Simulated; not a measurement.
CaC6 (R-3m, No. 166), treated with r²SCAN (plane waves, PAW).

Numerical settings: plane-wave cutoff 560 eV, 16×16×16 k mesh, Fermi–Dirac smearing 0.05 eV, scalar-relativistic PAW data made under PBE.

The cell is scaled about its equilibrium volume:

Shape and atoms are relaxed at each volume.

```json
[
 {"V (Å³/atom)": "9.915", "P (GPa)": "5.58", "c (Å)": "12.956", "a (Å)": "4.308"},
 {"V (Å³/atom)": "10.122", "P (GPa)": "2.60", "c (Å)": "13.157", "a (Å)": "4.319"},
 {"V (Å³/atom)": "10.328", "P (GPa)": "0.00", "c (Å)": "13.362", "a (Å)": "4.329"},
 {"V (Å³/atom)": "10.535", "P (GPa)": "-2.18", "c (Å)": "13.577", "a (Å)": "4.338"},
 {"V (Å³/atom)": "10.741", "P (GPa)": "-4.02", "c (Å)": "13.798", "a (Å)": "4.345"}
]
```

Note: the relaxation could not lower the start's symmetry, so the cell can be a saddle point above a distorted one.
